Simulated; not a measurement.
zinc blende InP, (110) cell, strained to CdSe (held in plane at the lattice of CdSe): strain +3.99 and +3.96 % in plane, -2.18 % along the normal after relaxing.

```xyz
4
Lattice="4.3817 0.0000 0.0000 0.0000 6.1948 0.0000 0.0000 0.0000 4.1218" Properties=species:S:1:pos:R:3 pbc="T T T"
In     0.0000     0.0246     0.0000
P      2.1908     1.5241     0.0000
In     2.1908     3.1220     2.0609
P      0.0000     4.6215     2.0609
```

Methods: PBE (plane waves to 420 eV, PAW); r2SCAN (plane waves to 500 eV, PAW); PBE with spin-orbit coupling (plane waves to 420 eV, PAW); HSE06 (plane waves to 420 eV, PAW). Geometries and values that name no level are of the first. Values not marked SOC have no spin–orbit coupling; PBE gaps are too small against experiment. Its k-point mesh 7×5×8, Fermi–Dirac width 0.01 eV. HSE06 ran on meshes of its own (5×3×5); its edges and gaps are taken over the mesh and over extra points off it, mostly where PBE has its edges.

All levels ran on one geometry.

```csv
level,mesh,gap (eV),valence edge over the mean potential (eV),conduction edge (eV)
PBE,7×5×8,under 0.05,–,–
r2SCAN,7×5×8,0.27,2.79,3.05
HSE06,5×3×5,___,___,___
PBE+SOC,7×5×8,under 0.05,–,–
```

Question: What belongs in the gaps?

Answer: 
- HSE06, gap (eV): 0.56
- HSE06, valence edge over the mean potential (eV): 2.56
- HSE06, conduction edge (eV): 3.12
